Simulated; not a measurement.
## H on the 1x1 (110) surface of NiAl (cut with top plane Al + Ni), one in a 1x1 cell, started at the site 'hollow Al-Ni-Ni'

Host crystal: NiAl, a metal or without a clear band gap (PBE).

Computed with PBE (plane waves to 420 eV, PAW).

Slab: 9 atoms, 6.3 Å thick at the start under the adsorbate (thin: gaps and levels are the slab's own); k 10x8x1, smearing 0.1 eV, dipole-corrected; 4 atoms held, the rest relaxed; start symmetry kept, larger cells not searched; no spin (magnetic order not tried), no spin-orbit, no U, no dispersion correction. At the end it is bonded to 2 Ni. In PBE it is, or lies within 0.03 eV of, the lowest of the starts that converged.

| Item | Value |
|---|---|
| adsorption energy against ½ H2(g) | -25 kJ/mol |
| work function of the top face | 4.30 eV |
| change of the work function | -0.45 eV |
| change of the step from the bottom to the top vacuum level, against the clean slab | -0.44 eV |
| energy released by relaxation | 0.17 eV |
| height of the binding atom over the mean of the host atoms within 0.3 Å of the top one | 0.908 Å |
| nearest host atoms of the binding atom | two Ni at 1.72 Å (one atom and its periodic image), Al at 2.02 Å |
| largest move of a host atom | 0.12 Å |
| caution | the clean host was not checked against rearrangement in a larger or rattled cell |
| cost | roughly 4 core-minutes |

A negative adsorption energy means that the adsorbate is more stable on the surface than in its reference.
